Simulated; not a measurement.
The reference is MgS in the rock salt structure (space group Fm-3m, No. 225).

```yaml
crystal:
  lattice:
    - [0.00000, 2.61484, 2.61484]
    - [2.61484, 0.00000, 2.61484]
    - [2.61484, 2.61484, 0.00000]
  atoms:
    - { symbol: Mg, position: [0.00000, 0.00000, 0.00000] }
    - { symbol: S, position: [0.50000, 0.50000, 0.50000] }
```

Cartesian axes are those of the cell as printed.

Method: Kohn–Sham DFT with the PBE functional, run with PAW and 420 eV plane waves, scalar-relativistic without spin-orbit coupling.

Strains are applied to the cell and any free atomic positions relax.

One change was made to it. Results:

```json
[
 {"quantity": "energy relative to the base (free energy F)", "base": "0 meV/atom", "after": "+0.8 meV/atom"},
 {"quantity": "pressure (mean of the normal stresses, compression positive)", "base": "0.00 GPa", "after": "0.78 GPa"},
 {"quantity": "valence-band top at Γ (three highest levels, from the VBM)", "base": "0.00, 0.00, 0.00 eV", "after": "0.00, 0.00, -0.04 eV"},
 {"quantity": "band gap", "base": "2.76 eV", "after": "2.73 eV"}
]
```

Problem. Name the change that was made.
(A) uniaxial strain ε_zz = −1.50 %
(B) uniaxial strain ε_zz = −1.00 %
(C) uniaxial strain ε_zz = +1.00 %

Solution. B, uniaxial strain ε_zz = −1.00 %. For comparison, the valence-band top at Γ in the other runs: uniaxial strain ε_zz = −1.50 % gives 0.00, 0.00, -0.07 eV; uniaxial strain ε_zz = +1.00 % gives 0.00, -0.04, -0.04 eV.

Whether these cells are dynamically stable was not tested.
